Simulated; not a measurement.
A structure of zinc blende HgS, (111) cell, strained to GaSb (HgS held in this type, which need not be the stable form; held in plane at the lattice of GaSb) off equilibrium:

```yaml
crystal:
  lattice:
    - [4.39486, 0.00000, 0.00000]
    - [-2.19743, 3.80606, 0.00000]
    - [0.00000, 0.00000, 10.14278]
  atoms:
    - { symbol: Hg, position: [0.00000, 0.00000, 0.00000] }
    - { symbol: S, position: [0.00000, 0.00000, 0.25000] }
    - { symbol: Hg, position: [0.33333, 0.66667, 0.33333] }
    - { symbol: S, position: [0.33333, 0.66667, 0.58333] }
    - { symbol: Hg, position: [0.66667, 0.33333, 0.66667] }
    - { symbol: S, position: [0.66667, 0.33333, 0.91667] }
```

Level of theory: PBE (plane waves to 420 eV, PAW). Spin–orbit coupling is left out. Its k-point mesh 9×9×3, Fermi–Dirac width 0.01 eV.

Q: What forces act on the atoms (eV/Å, in the order given), and what is the pressure?

A: 
```
atom     Fx     Fy      Fz
----  -----  -----  ------
Hg1   0.000  0.000  -0.203
S2    0.000  0.000   0.203
Hg3   0.000  0.000  -0.203
S4    0.000  0.000   0.203
Hg5   0.000  0.000  -0.203
S6    0.000  0.000   0.203
```

Pressure: -1.94 GPa.
